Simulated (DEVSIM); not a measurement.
System: Al/Ta2O5/p-Ge capacitor, at 300 K.

```
layer (left to right)  material  thickness (nm)  Na (cm⁻³)
---------------------  --------  --------------  ---------
1                         Ta2O5            6.90          -
2                            Ge            1600     1.3e17
```

Metal gate on the left, work function 4.1 eV. Fixed charge at the semiconductor interface 0 cm⁻² (in units of +e); no interface traps.

The device is made up for the run: typed textbook-type constants, with dimensions and the other settings drawn at random. Values at 300 K; Nc and Nv go as T^1.5, mobilities as T to minus their exponent, the gap by Varshni's rule with the affinity fixed.

```csv
parameter,Ta2O5,Ge
gap (eV),4.4,0.664
affinity (eV),3.3,4
permittivity,24,16
Nc (cm⁻³),-,1.04e19
Nv (cm⁻³),-,6e18
Varshni α (eV/K),-,0.000477
Varshni β (K),-,235
```

DEVSIM, 1D Poisson equation in equilibrium, Boltzmann statistics, complete ionisation; no quantum confinement or tunnelling. Metal contacts follow the ideal Schottky-Mott rule: no Fermi-level pinning, no interface dipoles.

The temperature was swept, all else fixed.

| temperature (K) | threshold voltage (band bending 2φF) (V) | flat-band voltage (V) | minimum of the low-frequency capacitance (μF/cm²) |
|---|---|---|---|
| 250 | 0.07 | -0.51 | 0.183 |
| 300 | 0.04 | -0.46 | 0.201 |
| 350 | … | -0.42 | … |
| 400 | -0.02 | -0.38 | 0.272 |
| 450 | -0.05 | -0.33 | 0.341 |
| 500 | -0.09 | -0.28 | 0.443 |

**Question.** What belongs in the gaps?

**Answer.** 
- 350, threshold voltage (band bending 2φF) (V): 0.01
- 350, minimum of the low-frequency capacitance (μF/cm²): 0.231
